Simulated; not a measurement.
**Zr on a Al site (surface) in a 2x2 cell of the 1x1 (0001) surface of corundum (cut with top plane Al)**

Host crystal: corundum, with a band gap (PBE, scalar-relativistic without spin-orbit coupling).

These are PBE (plane waves to 420 eV, PAW) values and carry that method's errors.

Slab: 80 atoms, 6.7 Å thick at the start (thin: gaps and levels are the slab's own); k 3x3x1, smearing 0.01 eV, dipole-corrected; 16 atoms held, the rest relaxed; symmetry of the start imposed; spin-polarised, ending with about 1.0 μB a cell; orders that need a larger cell were not tried, no spin-orbit, no U.

```json
{
  "formation energy against fcc Al, hcp Zr": "0.49 eV",
  "gap_of_the_slab_on_its_k_mesh": "1.06 eV",
  "highest_filled_level_below_the_top_vacuum_level": "3.35 eV",
  "change_of_the_step_from_the_bottom_to_the_top_vacuum_level_against_the_clean_slab": "0.37 eV",
  "energy_released_by_relaxation": "4.83 eV",
  "magnetic_moment_of_the_cell": "1.00 μB",
  "largest_move_of_a_host_atom": "0.78 Å"
}
```
